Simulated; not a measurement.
**CdS under a change: electrons 1.0×10^22 cm⁻³**

Start from CdS in the wurtzite structure (space group P6_3mc, No. 186; a = 4.1962 Å, c = 6.8295 Å).

Now apply this change: electron doping at 1.0×10^22 cm⁻³ (1.04 per cell), with a uniform compensating background at fixed cell and a 300 K Fermi–Dirac width.

The values are results of DFT with PBE, PAW potentials and a 420 eV plane-wave cutoff, without spin-orbit coupling, not measurements. Settings: 16×16×9 k-points, 0.0259 eV Fermi–Dirac smearing.

- Gap between the host's bands: 0.85 eV (base 1.11 eV)
- Gap character: direct at Γ (base direct at Γ)
- Fermi level relative to the doped band's edge (positive inside the band; to 0.05 eV): +2.40 eV

Final structure:

```
CdS
1.0
    4.19618     0.00000     0.00000
   -2.09809     3.63400     0.00000
    0.00000     0.00000     6.82953
Cd S
2 2
Direct
  0.33333   0.66667   0.99950
  0.66667   0.33333   0.49950
  0.33333   0.66667   0.37530
  0.66667   0.33333   0.87530
```
Cell charge -1.04143.

Cost of the whole job for the changed cell (relaxation, final SCF and bands): very roughly 2.8 core-minutes.

Carriers are added with a uniform compensating background; total energy and stress of such cells depend on the potential's zero and are not compared. Relaxations keep the symmetry of their start, so a distortion to a lower symmetry or another phase is not found.
